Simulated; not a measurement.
**Response to strain in BaZrO3**

Take BaZrO$_{3}$ in the cubic perovskite structure (space group Pm-3m, No. 221; a = 4.227 Å) as the base. Axes: x, y, z lie along the cube axes.

Strains are applied to the cell and any free atomic positions relax.

All numbers come from PBE/PAW, scalar-relativistic without spin-orbit coupling.

Candidates:
(a) uniaxial strain ε_zz = +1.80 %
(b) uniaxial strain ε_zz = +2.40 %
(c) uniaxial strain ε_zz = +3.00 %
(d) uniaxial strain ε_zz = +1.20 %
(e) uniaxial strain ε_zz = +0.60 %

Base values:

* **Band gap**: 3.18 eV

Task: Order them by band gap, lowest first.

Result: (c) uniaxial strain ε_zz = +3.00 % (3.04 eV), (b) uniaxial strain ε_zz = +2.40 % (3.07 eV), (a) uniaxial strain ε_zz = +1.80 % (3.10 eV), (d) uniaxial strain ε_zz = +1.20 % (3.12 eV), (e) uniaxial strain ε_zz = +0.60 % (3.15 eV)

Whether these cells are dynamically stable was not tested.
